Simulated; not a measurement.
What uniaxial strain ε_xx = −2.50 % does to WSi2

Start from WSi2 (space group I4/mmm, No. 139; a = 3.2289 Å, c = 7.8697 Å; relaxed with 0.1 eV smearing). Axes: x, y, z lie along a, b, c of the conventional cell.

Modification: uniaxial strain ε_xx = −2.50 %, all other strain components held at zero; the atoms relax in the strained cell.

Computed with PBE, no spin-orbit coupling. k-mesh 25×25×25 (Γ-centred); smearing 0.1 eV (Fermi–Dirac).

The volume per atom decreases by 0.34 Å³ to 13.33 Å³ and the space group goes from I4/mmm (No. 139) to Immm (No. 71). The energy grows by 12 meV/atom and the band gap remains zero. The stress (xx, yy, zz, yz, xz, xy; compression positive) amounts to (11.1, 3.3, 2.6, 0.0, 0.0, 0.0) GPa.

Whether these cells are dynamically stable was not tested. The final runs are not spin-polarised.
